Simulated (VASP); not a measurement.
ZnSe: energy against strain

ZnSe (zinc blende, F-43m, 23.569 Å³/atom at rest, cube axes along x, y and z) under an equal strain ε along x and y, with z held. PBE in VASP (plane waves, PAW), 480 eV, 10×10×10 Γ-centred mesh, Gaussian smearing 0.05 eV; ions are relaxed within the symmetry of each cell.

Here s stands for strain and y for E less E0.

```
strain (%)  E less E0 (meV/atom)
----------  --------------------
-3.00                          ?
-1.50                       5.05
-1.00                       2.38
-0.50                       0.71
0.00                        0.00
0.50                        0.22
1.00                        1.34
1.50                        3.32
```

Task: Using a parabola, estimate the missing y at s = -3.00 from the other rows, showing the fit.

Result: Least squares gives y = 0.000 - 0.5543·s + 1.8600·s². Residuals (row less fit): 0.034, -0.034, -0.032, 0.000, 0.032, 0.034, -0.034; standard error 0.041 (degrees of freedom: 4). Twice the quadratic coefficient over the volume, 2 × 1.8600 meV × 10⁴ × 0.1602 / 23.569 Å³, is the elastic constants 2(C11 + C12) = 253 ± 2 GPa. At the withheld row, y = 0.000 - 0.5543 × (-3.0) + 1.8600 × (-3.0)² = 18.403 meV/atom. The calculation gives 19.38 meV/atom, 0.977 meV/atom above the prediction (5.0 % of the range of y in the table). The row lies outside the fitted rows, so this is an extrapolation. From the scatter of the fitted rows alone, a prediction at this place has a standard error of 0.156 meV/atom, so the miss is 6.3 times that.

One order more, fitted to all 13 runs of the series, follows each within 0.01, so the miss is the next term of a smooth law. Rows are the converged runs of the series near zero and its far end; series whose fitted rows scatter by over a few per cent of the range, as at a crossing or softening among them, aren't shown in this form. Most that stay on the fit to the last digits aren't either.
